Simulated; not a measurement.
Results of BLYP (plane waves, PAW) for white tin (β-Sn).

Run with plane-wave cutoff 520 eV, 20×20×20 k mesh, Fermi–Dirac smearing 0.05 eV, scalar-relativistic PAW data made under PBE.

Shape and atoms are relaxed at each volume.

Pressure at four volumes; x = ln(V/31.190 Å³). One pressure is withheld.

```csv
V (Å³/atom),x,P (GPa)
29.942,-0.0408,?
30.566,-0.0202,0.752
31.190,0.0000,0.004
32.437,0.0392,-1.254
```

Pass a parabola P(x) through the three rows shown, estimate the bulk modulus and its pressure derivative near zero pressure, and predict the withheld pressure.

Slopes between the rows: (0.004 − (0.752))/(0.0000 − (-0.0202)) = -37.03 and (-1.254 − (0.004))/(0.0392 − (0.0000)) = -32.09 GPa. Their difference over the span 0.0594 is c = 4.94/0.0594 = 83.2 GPa, so P(x) = 0.752 + (-37.03)(x − (-0.0202)) + 83.2 (x − (-0.0202))(x − (0.0000)). At the middle row B = −dP/dx = −[-37.03 + 83.2 × 0.0202] = 35.3 GPa, and B′ = dB/dP = 2c/B = 4.7. At x = -0.0408 the parabola gives 1.585 GPa; the run gives 1.590 GPa. The Birch–Murnaghan fit to the energies at all volumes has B0 = 35.2 GPa and B′ = 4.8.

Measured, for comparison: bulk modulus 57.0 GPa (temperature not stated, not corrected to a static lattice; as tabulated in Chen et al. (2023), arXiv:2209.05059). Computed less measured: bulk modulus -38 %.

Note: the cell's volume is over a tenth larger than the published one, though the relaxed crystal is still white tin. BLYP tends to give too large volumes for metals of heavy elements, and a lattice so expanded is softer.

Spin–orbit coupling is not included.

The program is an electronic-structure code.
